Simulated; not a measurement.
Consider VBiO$_{4}$ (space group I4_1/a, No. 88; a = 5.107 Å, c = 11.576 Å). Axes: x, y, z lie along a, b, c of the conventional cell.

Calculations: PBEsol, PAW, 420 eV (no spin-orbit coupling), earlier PAW set.

Now apply this change: uniaxial stress, 3 GPa compression along x, with the cell and atoms free to relax against it.

Problem. Estimate the effect on the strain response.

Solution. The strain response (xx, yy, zz) is (−2.70, +1.38, +0.81) %.

Stability under load was not tested beyond the relaxation. All final runs are without spin polarisation, as fits a closed-shell insulator with V⁵⁺ (d⁰).
